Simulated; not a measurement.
Base system: BeBr₂ (space group Ibam, No. 72; a = 5.8731 Å, b = 10.7997 Å, c = 5.5149 Å; made of chains).

Levels (PAW): PBEsol (420 eV, without spin-orbit coupling); r2SCAN (500 eV, no spin-orbit coupling); HSE06 (420 eV, no spin-orbit coupling).

One geometry, relaxed with PBEsol, under each level:

| level | band gap | lowest conduction level above the VBM at special points | pressure |
|---|---|---|---|
| PBEsol | 5.17 eV | Γ 5.17 eV; Λ₀ 5.76 eV; G₀ 5.76 eV; X 5.76 eV | 0.0 kbar |
| r2SCAN | 5.99 eV | Γ 5.99 eV; Λ₀ 6.43 eV; G₀ 6.43 eV; X 6.47 eV | 4.2 kbar |
| HSE06 | ? | ? | – |

Problem. Give the withheld HSE06 results.

Solution. 
- HSE06, band gap: 6.54 eV
- HSE06, lowest conduction level above the VBM at special points: Γ 6.54 eV; Λ₀ 7.07 eV; G₀ 7.07 eV

Single points use the geometry relaxed with PBEsol. Their cutoffs differ, which shifts pressures a little. The hybrid gap comes from the SCF mesh plus the semilocal run's edge points and a few special points and is an upper bound. Stability against distortions was not tested. No dispersion term is included in the PBEsol runs.
